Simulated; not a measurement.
Electronic density of states of amorphous indium oxide (In₂₄O₃₅), density 6.73 g/cm³, on a 2×2×2 Γ-centred mesh with a Gaussian width of 0.1 eV; energies count from the Fermi level. Cell and mesh are small, so fine structure isn't converged. The empty stretch from about -1.9 to -0.8 eV is no band gap but an artefact of the coarse mesh: the lowest conduction band starts just above the valence band at Γ and rises through this range between the mesh points. The separate peaks around the Fermi level come from the same few k-points. Level of theory: PBE, scalar-relativistic without spin-orbit coupling (plane waves to 420 eV, PAW). Sampling: a 2×2×2 Γ-centred mesh; Fermi-Dirac width 0.02 eV; no spin polarisation. The usual formal charges leave 2 electrons over, so the level spacing at the Fermi energy parts defect or band states and needn't be the band gap. The spare electrons fill defect levels or the bottom of the conduction band, and the levels at the Fermi energy are partly filled.

A CHGNet melt-quench gave the starting glass, which DFT then relaxed. O atoms were pushed apart under 1.9 Å during the dynamics, to hinder bonds among them. The hot cell started wider than the set density and was brought back towards it in steps. It is the lowest in DFT energy of 2 quenches. It is a model cell: composition and starting density were chosen by hand, and all elements were melted together. No dispersion term was used. A short ab initio anneal came between quench and relaxation. Its density started from a set value of 6.41 and ended at 6.73 g/cm³. Cooling (nominally 88 K/ps over its main leg) ran many orders faster than in experiment, which tends to leave more defects and strain. Values belong to this one cell and scatter from quench to quench. The volume was free in the relaxation, at fixed shape. Stress components on the final sampling reach 2.3 GPa. On a 2×2×2 Γ-centred mesh force components of up to 0.15 eV/Å stay, since the relaxation ran on the zone centre alone.

(E - EF (eV), states/(eV atom)): (-12.00, 0.00); (-11.90, 0.00); (-11.80, 0.00); (-11.70, 0.00); (-11.60, 0.00); (-11.50, 0.00); (-11.40, 0.00); (-11.30, 0.00); (-11.20, 0.00); (-11.10, 0.00); (-11.00, 0.00); (-10.90, 0.00); (-10.80, 0.00); (-10.70, 0.00); (-10.60, 0.00); (-10.50, 0.00); (-10.40, 0.00); (-10.30, 0.00); (-10.20, 0.00); (-10.10, 0.00); (-10.00, 0.00); (-9.90, 0.00); (-9.80, 0.00); (-9.70, 0.00); (-9.60, 0.00); (-9.50, 0.00); (-9.40, 0.00); (-9.30, 0.00); (-9.20, 0.00); (-9.10, 0.00); (-9.00, 0.00); (-8.90, 0.00); (-8.80, 0.00); (-8.70, 0.00); (-8.60, 0.00); (-8.50, 0.00); (-8.40, 0.00); (-8.30, 0.00); (-8.20, 0.00); (-8.10, 0.00); (-8.00, 0.00); (-7.90, 0.01); (-7.80, 0.08); (-7.70, 0.26); (-7.60, 0.40); (-7.50, 0.39); (-7.40, 0.42); (-7.30, 0.48); (-7.20, 0.50); (-7.10, 0.51); (-7.00, 0.49); (-6.90, 0.44); (-6.80, 0.45); (-6.70, 0.52); (-6.60, 0.48); (-6.50, 0.44); (-6.40, 0.39); (-6.30, 0.34); (-6.20, 0.27); (-6.10, 0.25); (-6.00, 0.27); (-5.90, 0.30); (-5.80, 0.44); (-5.70, 0.53); (-5.60, 0.54); (-5.50, 0.55); (-5.40, 0.69); (-5.30, 0.70); (-5.20, 0.61); (-5.10, 0.63); (-5.00, 0.63); (-4.90, 0.61); (-4.80, 0.62); (-4.70, 0.67); (-4.60, 0.70); (-4.50, 0.72); (-4.40, 0.70); (-4.30, 0.67); (-4.20, 0.74); (-4.10, 0.74); (-4.00, 0.76); (-3.90, 0.80); (-3.80, 0.79); (-3.70, 0.81); (-3.60, 0.90); (-3.50, 0.92); (-3.40, 0.88); (-3.30, 0.85); (-3.20, 0.90); (-3.10, 1.00); (-3.00, 0.95); (-2.90, 0.94); (-2.80, 1.03); (-2.70, 1.03); (-2.60, 1.01); (-2.50, 1.02); (-2.40, 0.83); (-2.30, 0.54); (-2.20, 0.31); (-2.10, 0.14); (-2.00, 0.03); (-1.90, 0.00); (-1.80, 0.00); (-1.70, 0.00); (-1.60, 0.00); (-1.50, 0.00); (-1.40, 0.00); (-1.30, 0.00); (-1.20, 0.00); (-1.10, 0.00); (-1.00, 0.00); (-0.90, 0.00); (-0.80, 0.00); (-0.70, 0.03); (-0.60, 0.08); (-0.50, 0.08); (-0.40, 0.05); (-0.30, 0.01); (-0.20, 0.01); (-0.10, 0.02); (0.00, 0.03); (0.10, 0.10); (0.20, 0.12); (0.30, 0.09); (0.40, 0.12); (0.50, 0.08); (0.60, 0.02); (0.70, 0.03); (0.80, 0.06); (0.90, 0.05); (1.00, 0.07); (1.10, 0.13); (1.20, 0.13); (1.30, 0.15); (1.40, 0.14); (1.50, 0.15); (1.60, 0.24); (1.70, 0.25); (1.80, 0.23); (1.90, 0.23); (2.00, 0.29); (2.10, 0.29); (2.20, 0.24); (2.30, 0.27); (2.40, 0.34); (2.50, 0.34); (2.60, 0.34); (2.70, 0.34); (2.80, 0.39); (2.90, 0.39); (3.00, 0.43); (3.10, 0.48); (3.20, 0.41); (3.30, 0.33); (3.40, 0.28); (3.50, 0.18); (3.60, 0.07); (3.70, 0.08); (3.80, 0.14); (3.90, 0.20); (4.00, 0.22); (4.10, 0.23); (4.20, 0.29); (4.30, 0.30); (4.40, 0.25); (4.50, 0.28); (4.60, 0.29); (4.70, 0.28); (4.80, 0.27); (4.90, 0.26); (5.00, 0.30); (5.10, 0.34); (5.20, 0.33); (5.30, 0.34); (5.40, 0.33); (5.50, 0.33); (5.60, 0.34); (5.70, 0.34)
